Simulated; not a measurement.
Sensitivity of a calculation on BaF2 (Fm-3m, 3 atoms in the cell) to its settings

```
BaF2
1.0
    0.00000     3.06462     3.06462
    3.06462     0.00000     3.06462
    3.06462     3.06462     0.00000
Ba F
1 2
Direct
  0.00000   0.00000   0.00000
  0.25000   0.25000   0.25000
  0.75000   0.75000   0.75000
```

Base run A: the program with PBE0, default PAW files made with PBE, self-consistent single point.

Its settings: basis.ecutwfc = 420 eV; kpoints.mp_grid.grid = 5 5 5; hamiltonian.xc = pbe0; hamiltonian.pseudopotentials = {kind: paw} (the program's default PAW files); scf.occupations.method = fixed.

The starting cell comes from a database of computed structures (which also holds hypothetical and non-ambient phases and stackings), without a prior relaxation at this level. Its lattice was rescaled by a random factor within 2.5 % of one. The program's pressure includes its estimate of the finite-basis (Pulay) stress.

ΔF is the free energy per atom less that of run A. A dash stands where there is no value to compare (another energy zero or no entropy term, no result, no spin, no clean gap, or a mesh too coarse for one). Absolute energies have different zeros for different potentials, functionals, Hubbard and dispersion terms and are not compared across them.

These are the values that this program gave, and no reference. The gap on the mesh is taken only over the k-points sampled, so it can exceed the true gap of the bands.

Runs:
- B: hamiltonian.xc: pbe0 → pbe [PBE]
- C: hamiltonian.xc: pbe0 → hse06 [HSE06]
- D: kpoints.mp_grid.grid: 5 5 5 → 4 4 4; kpoints.mp_grid.shift: default → 0.5 0.5 0.5
- E: scf.convergence.dr2_threshold: default (1e-07 eV) → 1e-06 eV
- F: scf.exx.singularity: default → gygi_baldereschi
- G: scf.mixing.algorithm: default (the program chose MSR1) → broyden; scf.mixing.beta: default → 0.1

```json
[
 {"run": "A", "ΔF (meV/atom)": "0.00", "pressure (GPa)": "2.32", "gap on the mesh (eV)": "9.686"},
 {"run": "B", "ΔF (meV/atom)": "–", "pressure (GPa)": "3.51", "gap on the mesh (eV)": "6.990"},
 {"run": "C", "ΔF (meV/atom)": "–", "pressure (GPa)": "2.40", "gap on the mesh (eV)": "8.920"},
 {"run": "D", "ΔF (meV/atom)": "0.00", "pressure (GPa)": "2.32", "gap on the mesh (eV)": "10.084"},
 {"run": "E", "ΔF (meV/atom)": "0.00", "pressure (GPa)": "2.32", "gap on the mesh (eV)": "9.686"},
 {"run": "F", "ΔF (meV/atom)": "–", "pressure (GPa)": "2.29", "gap on the mesh (eV)": "9.691"},
 {"run": "G", "ΔF (meV/atom)": "0.00", "pressure (GPa)": "2.32", "gap on the mesh (eV)": "9.686"}
]
```

Run B against A: The pressure goes from 2.32 to 3.51 GPa and the gap on the mesh goes from 9.686 to 6.990 eV.

Run C against A: The pressure moves little (2.32 to 2.40 GPa) and the gap on the mesh goes from 9.686 to 8.920 eV.

Run D against A: The free energy hardly moves (within 1 meV/atom), the pressure stays at 2.32 GPa and the gap on the mesh goes from 9.686 to 10.08 eV. The rise comes from sampling: the shifted mesh leaves out Γ, where the lowest conduction band has its minimum.

Keys are those of the program.
